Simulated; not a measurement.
## Pressure series in WS2

Start from WS$_{2}$ (space group P6_3/mmc, No. 194; a = 3.1147 Å, c = 11.7724 Å; layered, stacked along the Cartesian z axis).

Cell and atoms are relaxed at each pressure.

All numbers come from DFT with PBEsol-D3(BJ), PAW potentials and a 420 eV plane-wave cutoff, no SOC.

```json
[
 {"pressure (GPa)": "-1", "volume per atom (Å³/atom)": "16.740"},
 {"pressure (GPa)": "0", "volume per atom (Å³/atom)": "16.485"},
 {"pressure (GPa)": "0.3", "volume per atom (Å³/atom)": "16.416"},
 {"pressure (GPa)": "0.7", "volume per atom (Å³/atom)": "16.329"},
 {"pressure (GPa)": "1.5", "volume per atom (Å³/atom)": "?"},
 {"pressure (GPa)": "3", "volume per atom (Å³/atom)": "15.901"},
 {"pressure (GPa)": "5", "volume per atom (Å³/atom)": "15.596"},
 {"pressure (GPa)": "7.5", "volume per atom (Å³/atom)": "15.270"},
 {"pressure (GPa)": "10", "volume per atom (Å³/atom)": "14.988"}
]
```

Problem. Fit the third-order Birch–Murnaghan form P(V) = (3B₀/2)[(V₀/V)^(7/3) − (V₀/V)^(5/3)]·[1 + (3/4)(B₀′ − 4)((V₀/V)^(2/3) − 1)] (squares taken in P) to the rows shown and predict the withheld row.

Solution. Least squares on the printed values gives V₀ = 16.487 Å³/atom, B₀ = 71.5 GPa, B₀′ = 8.3; this predicts 16.171 Å³/atom, and the run gives 16.167 Å³/atom, 0.004 lower.

Load acts through the strain it causes; cell and atoms are relaxed under it. No phonon test of stability was made. No other phases were tried under pressure.
